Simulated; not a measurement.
Effective masses and thermopower of AlAs (Imm2)

```
CELL_PARAMETERS angstrom
      0.02521     2.86293     2.81441
      2.86293     0.02521     2.81441
      2.88814     2.88814     0.00000
ATOMIC_POSITIONS crystal
  Al 0.99875 0.99875 0.00125
  As 0.75125 0.75125 0.74875
```

Calculation: r2SCAN with spin-orbit coupling, rigid bands (plane waves, PAW). Condition of this run: uniaxial stress along [110] of -2 GPa (compression positive) (the target of the relaxation). Geometry: cell and atoms relaxed with r2SCAN, then loaded as said.

| Property | Result |
|---|---|
| band gap | 1.60 eV |
| electron conductivity mass (300 K, dilute) | 0.26 (x), 0.26 (y), 0.79 (z) mₑ |
| hole conductivity mass (300 K, dilute) | 0.55 (x), 0.55 (y), 0.51 (z) mₑ |
| effective density of states N_c (300 K) | 6.3e18 cm⁻³ |
| effective density of states N_v (300 K) | 9.5e18 cm⁻³ |
| density-of-states mass, electrons | 0.40 mₑ |
| density-of-states mass, holes | 0.52 mₑ |
| Seebeck coefficient, n-type 1e19 cm⁻³, 300 K | -209 μV/K |
| best n-type power factor at 300 K for τ = 10 fs (best axis; densities from 1e16 to 1e21 cm⁻³ tried, whether or not they can be reached) | 7.5 μW/(cm·K²) at 1e20 cm⁻³ |
| Seebeck coefficient, p-type 1e19 cm⁻³, 300 K | 268 μV/K |
| best p-type power factor at 300 K for τ = 10 fs (best axis; densities from 1e16 to 1e21 cm⁻³ tried, whether or not they can be reached) | 10.1 μW/(cm·K²) at 3e20 cm⁻³ |

Rigid bands; masses and Seebeck coefficients take one relaxation time τ for all states and one kind of carrier; polarons and phonon drag are left out.
